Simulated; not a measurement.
Take P in the black-P type structure (space group Cmce, No. 64; a = 3.302 Å, b = 10.691 Å, c = 4.467 Å) as the base. Axes: x, y, z lie along a, b, c of the conventional cell.

Calculations: r2SCAN+rVV10 (PAW, no spin-orbit coupling).

One change was made to it. Results:

```tsv
quantity	base	after
shortest interatomic distance	2.213 Å	2.217 Å
pressure	0.0 GPa	-0.4 GPa
band gap (uncertain: the edges found look like a band crossing or inverted bands)	under 0.05 eV	under 0.05 eV
space group	Cmce (No. 64)	Cmce (No. 64)
```

Q: Which of these changes matches the shifts?
A. biaxial strain +0.48 %, plane normal [001] (cell length along the normal relaxed)
B. isotropic strain +1.01 %
C. isotropic strain −1.65 %

A: A, biaxial strain +0.48 %, plane normal [001]. For comparison, the pressure in the other runs: isotropic strain −1.65 % gives 2.4 GPa; isotropic strain +1.01 % gives -1.27 GPa.

Semilocal Kohn–Sham gaps tend to fall short of experiment. Relaxations keep the symmetry of their start, so a distortion to a lower symmetry or another phase is not found. A zero or small gap at this level can be the functional's error rather than a property of the material.
